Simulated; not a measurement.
## Cd, response to strain

Take Cd in the hcp (Mg type) structure (space group P6_3/mmc, No. 194; relaxed with 0.1 eV smearing) as the base.

```yaml
crystal:
  lattice:
    - [3.02943, 0.00000, 0.00000]
    - [-1.51472, 2.62357, 0.00000]
    - [0.00000, 0.00000, 5.75892]
  atoms:
    - { symbol: Cd, position: [0.66667, 0.33333, 0.75000] }
    - { symbol: Cd, position: [0.33333, 0.66667, 0.25000] }
```

Cartesian axes are those of the cell as printed.

Strains are applied to the cell and any free atomic positions relax.

Method: plane-wave PAW DFT at the PBE level (unnamed code 420 eV), no spin-orbit coupling.

Notes on the quantities. pressure: mean of the normal stresses, compression positive; energy relative to the base: free energy F.

| change | pressure | energy relative to the base | shortest interatomic distance |
|---|---|---|---|
| base | 0.0 GPa | 0 meV/atom | 3.029 Å |
| tensor shear ε_xz = +2.00 % | 0.1 GPa | +1.1 meV/atom | 3.030 Å |
| tensor shear ε_xz = +1.14 % | 0.0 GPa | ___ | 3.029 Å |
| tensor shear ε_xz = +1.43 % | 0.1 GPa | ___ | 3.030 Å |
| tensor shear ε_xz = +0.57 % | 0.0 GPa | +0.1 meV/atom | 3.029 Å |
| tensor shear ε_xz = +0.86 % | 0.0 GPa | +0.2 meV/atom | 3.029 Å |
| tensor shear ε_xz = +1.71 % | 0.1 GPa | +0.8 meV/atom | 3.030 Å |
| tensor shear ε_xz = +0.29 % | 0.0 GPa | 0.0 meV/atom | 3.029 Å |

Q: Some entries are withheld; estimate them.

A: 
- tensor shear ε_xz = +1.14 %, energy relative to the base: +0.4 meV/atom
- tensor shear ε_xz = +1.43 %, energy relative to the base: +0.6 meV/atom

No phonon test of stability was made.
